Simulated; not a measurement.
Registries of Zr-slab on GaN-ML (the planes next to the gap being Ga/N below and Zr above; GaN-ML a predicted or substrate-bound sheet, here free; layers strained to one cell); energies are over the lowest registry tried, which need not be among these:

A. parallel, no shift, started at 3.1 Å; facing Zr atop Ga
B. parallel, shifted by (2/3,1/3), started at 3.1 Å; facing atoms over hollows or bridges
C. parallel, shifted by (1/3,2/3), started at 3.1 Å; facing Zr atop N
D. antiparallel, no shift, started at 3.1 Å; facing Zr atop N

Level of theory: PBE+D3(BJ) (plane waves to 420 eV, PAW). Scalar-relativistic, without spin–orbit coupling. A dipole correction is on.

### Question
Order them by energy over the lowest registry, lowest first.

### Answer
C (0.0 meV/Å²), D (3.3 meV/Å²), B (77.3 meV/Å²), A (111.2 meV/Å²)
